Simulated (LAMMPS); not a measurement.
SiO2 (quartz) at 1440 K and zero pressure, started from the α-quartz crystal, with several potentials, in cells of their own sizes.

The levels:
- SiO.1990.vashishta: classical MD, pair style vashishta, file SiO.1990.vashishta (LAMMPS); P. Vashishta, R. K. Kalia, J. P. Rino, and I. Ebbsjo, Phys. Rev. B 41, 12197 (1990).
- SiO.1994.vashishta: classical MD, pair style vashishta, file SiO.1994.vashishta (LAMMPS); Nakano, Kalia, and Vashishta, J. Non-Crystal. Solids, v. 171, p. 157 (1994)
- SiO.tersoff: classical MD, pair style tersoff, file SiO.tersoff (LAMMPS); S. Mumetoh et al, Comp Mat Sci, 39, 334-339 (2007)
- ionic pair potential bks1990: classical MD, Buckingham potential of van Beest, Kramer and van Santen, Phys. Rev. Lett. 64, 1955 (1990), used with rigid ions (no shells), PPPM sums, short-range terms cut at 10 Å, modified for these runs by an r^-4 repulsive force inside the short-range force's maximum (LAMMPS)

| potential | state | volume | first peak of g(r), O-Si | coordination number of O by Si | mean phonon frequency | rough cost (ms per atom and simulated ps) |
|---|---|---|---|---|---|---|
| ionic pair potential bks1990 | solid that has left the starting structure; no diffusion seen in 21 ps | 13.409 ± 0.010 Å³/atom | 1.60 Å, height 15.1 | 2.00 (counted to 2.30 Å) | 18.1 THz | 10 to 30 |
| SiO.tersoff | crystal; no diffusion seen in 30 ps | 14.170 ± 0.003 Å³/atom | 1.65 Å, height 15.0 | 2.00 (counted to 2.34 Å) | 16.4 THz | 1 to 3 |
| SiO.1990.vashishta | crystal; no diffusion seen in 30 ps | 12.4571 ± 0.0006 Å³/atom | 1.61 Å, height 14.7 | 2.00 (counted to 2.38 Å) | 19.8 THz | 10 to 30 |
| SiO.1994.vashishta | crystal; no diffusion seen in 30 ps | 13.776 ± 0.001 Å³/atom | 1.61 Å, height 15.3 | 2.00 (counted to 2.46 Å) | 18.6 THz | 3 to 10 |

Costs are rough: whole-run CPU time with set-up and analysis, from shared machines, in bands a factor of about three wide.

Caution (rows SiO.tersoff; SiO.1990.vashishta; SiO.1994.vashishta): in nature this polymorph isn't the stable one over the whole range of temperature at this pressure, and short runs keep a crystal in its starting form.

Caution (rows SiO.tersoff; SiO.1990.vashishta; SiO.1994.vashishta): a run this short can hold a crystal over, or a liquid under, the potential's own melting point, which these runs don't give.

States go by the mean squared displacement: a species diffuses where it passes 1.5 Å², still rises and gives D over 1e-6 cm²/s; a crystal has left its structure where atoms lie 0.35 Å off their sites on average or a cubic box changes its shape by 3 %, or the axial ratios of another lie 8 % off the starting cell's, which the potential's own relaxation can also do. Leaving the structure needn't mean that quartz is lost: the small shift of atoms from α- to β-quartz, which breaks no bonds, can count as well. The bks1990 row keeps quartz's axial ratios and its coordination.

Uncertainties are statistical and leave out the potential's own error.
